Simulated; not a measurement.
## Several settings converged on LiAlO2 (R-3m, 4 atoms in the cell)

```
LiAlO2
1.0
    1.39243     0.80392     4.69155
   -1.39243     0.80392     4.69155
    0.00000    -1.60783     4.69155
Li Al O
1 1 2
Direct
  0.00000   0.00000   0.00000
  0.50000   0.50000   0.50000
  0.23860   0.23860   0.23860
  0.76140   0.76140   0.76140
```

Base method: LDA (PW92), default PAW files made with PBE (plane waves).

Base settings: basis.ecutwfc = 420 eV; kpoints.mp_grid.grid = 10 10 10; hamiltonian.xc = lda; hamiltonian.pseudopotentials = {kind: paw} (the program's default PAW files); scf.occupations.method = fixed.

The count of work is k-points × plane waves × bands × iterations; it is no time. Core times come from one kind of shared machine, to one figure; runs under 30 s give none.

**Zone-centre phonons against the cutoff**

In this ladder: phonons.method = dfpt; phonons.dielectric = true; phonons.rigid_motions = translations.

The mesh stays at the base's, so the ladder's end is converged at best in this setting alone.

Frequencies are those of the unrelaxed cell, without the LO-TO term of polar crystals.

Only quantities that move along the ladder and can be compared are tabulated.

ε∞ and Born charges come from denser meshes that the program picks itself.

| basis.ecutwfc | highest zone-centre frequency (cm⁻¹) | lowest optical frequency (cm⁻¹) | largest Born charge (mean of the diagonal) (e) | mean ε∞ | core time / last (rough) |
|---|---|---|---|---|---|
| 210 eV | 741.4 | 241.0 | 2.667 | 3.198 | 0.2 |
| 250 eV | 754.1 | 174.3 | 2.694 | 3.115 | 0.3 |
| 295 eV | 731.9 | 240.2 | 2.724 | 3.095 | 0.2 |
| 355 eV | 721.2 | 244.8 | 2.725 | 3.090 | 0.4 |
| 420 eV | 722.0 | 244.6 | 2.723 | 3.089 | 0.5 |
| 505 eV | 722.1 | 244.2 | 2.723 | 3.089 | 0.9 |
| 630 eV | 722.1 | 244.2 | 2.723 | 3.089 | 1 |

Coarsest basis.ecutwfc that holds the highest zone-centre frequency within 5 cm⁻¹ of the last step, with all finer ones: 355 eV, at about 0.4 of the last step's time; the step before is off by 9.7 cm⁻¹.

Coarsest basis.ecutwfc that holds the mean ε∞ within 0.01 of the last step, with all finer ones: 295 eV, at about 0.2 of the last step's time; the step before is off by 0.026.

Coarsest basis.ecutwfc that holds the lowest optical frequency within 10 cm⁻¹ of the last step, with all finer ones: 295 eV, at about 0.2 of the last step's time; the step before is off by 70 cm⁻¹.

**The dielectric constant against the mesh**

In this ladder: dielectric = true; dielectric.field_mesh = kpoints.

Only quantities that move along the ladder and can be compared are tabulated.

```tsv
kpoints.mp_grid.grid	mean ε∞	core time / last (rough)
4 4 4	3.051	–
5 5 5	3.076	–
6 6 6	3.084	–
9 9 9	3.089	0.09
13 13 13	3.089	0.3
20 20 20	3.089	1
```

Coarsest kpoints.mp_grid.grid that holds the mean ε∞ within 0.01 of the last step, with all finer ones: 6 6 6; the step before is off by 0.013.

**The size of the supercell around a displaced atom**

On LiAlO2 (R-3m, 4 atoms in the cell), and larger cells.

In this ladder: scf.occupations.method = fermi_dirac; scf.occupations.width = 0.05 eV.

Steps: 1 x 1 x 1 supercell, one O atom moved by 0.02 angstrom along z; 2 x 1 x 1 supercell, one O atom moved by 0.02 angstrom along z; and so on, with the mesh thinned in proportion.

Only quantities that move along the ladder and can be compared are tabulated.

```tsv
atoms	largest change of a force by the displacement (eV/Å)	count of work / last	core time / last (rough)
4	0.3331	0.010	–
8	0.3157	0.049	–
16	0.3036	0.13	0.09
32	0.3165	0.14	0.1
48	0.3126	0.54	0.4
72	0.3115	1.0	1
```

Smallest size that holds the largest change of a force by the displacement within 0.002 eV/Å: not settled: the last two steps still differ by 0.0010 eV/Å, over half the tolerance, so the ladder does not show it.

On the base run: the starting cell comes from a database of computed structures (which also holds hypothetical and non-ambient phases and stackings), without a prior relaxation at this level. Its lattice was rescaled by up to half a per cent.

Keys are those of the program.
